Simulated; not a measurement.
Consider a 24-atom cell of (Zr,Sn)O2 started in the polar orthorhombic (Pca2_1) structure, site fractions Zr 0.250, Sn 0.750, short-range order 0.00 among the nearest mixed sites of the first mixed sublattice (0 is random, a negative value favours unlike neighbours), space group Pc at the end. Its start, already relaxed with the CHGNet potential, has left that type: the metals have six oxygen neighbours, not seven:

```xyz
24
Lattice="5.8170 0.0000 -0.0445 0.0000 9.7561 0.0000 -0.0376 0.0000 5.3138" Properties=species:S:1:pos:R:3 pbc="T T T"
Zr     3.3119     3.6513     1.5580
Sn     3.3797     8.5137     1.5042
Sn     5.3193     3.6947     4.2068
Sn     5.2795     8.5196     4.1666
Sn     2.4108     1.1833     4.2290
Sn     2.3709     6.1145     4.1888
Zr     0.4033     1.2268     1.5803
Sn     0.4712     6.1204     1.5264
O      4.9882     4.7820     0.6211
O      4.9751     9.6123     0.6049
O      3.7012     4.7807     3.3068
O      3.7223     9.6362     3.2601
O      0.7927     0.0974     3.3291
O      0.8138     4.9980     3.2824
O      2.0797     0.0960     0.6434
O      2.0666     5.0218     0.6271
O      2.1011     2.2771     2.4927
O      2.0449     7.2221     2.4389
O      0.8918     2.3716    -0.1576
O      0.8333     7.2296    -0.2109
O      3.8004     2.5065    -0.1799
O      3.7418     7.4045    -0.2332
O      5.0097     2.6009     2.4704
O      4.9535     7.4120     2.4166
```

These are PBE (plane waves to 420 eV, PAW) values and carry that method's errors. Spin–orbit coupling is left out. Its k-point mesh 4×2×4, Fermi–Dirac width 0.01 eV.

Problem. Predict the alloy's volume, bond lengths and gap.

Solution. 
- volume per atom: 12.45 Å³
- O–Sn bonds (within 1.22 times the sum of covalent radii): 2.099 Å on average, from 2.046 to 2.160 (36)
- O–Zr bonds (within 1.22 times the sum of covalent radii): 2.125 Å on average, from 2.030 to 2.225 (12)
- check of the structure type: not passed: over a tenth of the atoms count other neighbours than the ideal type within 1.2 times their shortest bond (scaled by covalent radii), so no mixing enthalpy is given
- PBE gap over the mesh and listed points off it: 1.96 eV
